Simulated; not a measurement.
A structure of GaS on GaS on GaS (facing atoms over hollows or bridges) off equilibrium:

```
CELL_PARAMETERS angstrom
      3.59134     0.00000     0.00000
     -1.79567     3.11019     0.00000
      0.00000     0.00000    38.12000
ATOMIC_POSITIONS crystal
  S  0.66667 0.33333 0.23610
  Ga 0.33333 0.66667 0.26469
  Ga 0.33333 0.66667 0.32922
  S  0.66667 0.33333 0.35782
  S  0.00000 0.00000 0.43914
  Ga 0.33333 0.66667 0.46773
  Ga 0.33333 0.66667 0.53227
  S  0.00000 0.00000 0.56086
  S  0.66667 0.33333 0.64218
  Ga 0.33333 0.66667 0.67078
  Ga 0.33333 0.66667 0.73531
  S  0.66667 0.33333 0.76390
```

Level of theory: PBE+D3(BJ) (plane waves to 420 eV, PAW). No spin–orbit coupling. Its k-point mesh 9×9×1, Fermi–Dirac width 0.01 eV. A dipole correction is on.

### Question
What forces act on the atoms (eV/Å, in the order given)?

### Answer
```json
[
 {"atom": "S1", "Fx": "0.000", "Fy": "0.000", "Fz": "-0.017"},
 {"atom": "Ga2", "Fx": "0.000", "Fy": "0.000", "Fz": "0.089"},
 {"atom": "Ga3", "Fx": "0.000", "Fy": "0.000", "Fz": "-0.048"},
 {"atom": "S4", "Fx": "0.000", "Fy": "0.000", "Fz": "-0.008"},
 {"atom": "S5", "Fx": "0.000", "Fy": "0.000", "Fz": "0.012"},
 {"atom": "Ga6", "Fx": "0.000", "Fy": "0.000", "Fz": "0.052"},
 {"atom": "Ga7", "Fx": "0.000", "Fy": "0.000", "Fz": "-0.052"},
 {"atom": "S8", "Fx": "0.000", "Fy": "0.000", "Fz": "-0.012"},
 {"atom": "S9", "Fx": "0.000", "Fy": "0.000", "Fz": "0.008"},
 {"atom": "Ga10", "Fx": "0.000", "Fy": "0.000", "Fz": "0.048"},
 {"atom": "Ga11", "Fx": "0.000", "Fy": "0.000", "Fz": "-0.089"},
 {"atom": "S12", "Fx": "0.000", "Fy": "0.000", "Fz": "0.017"}
]
```
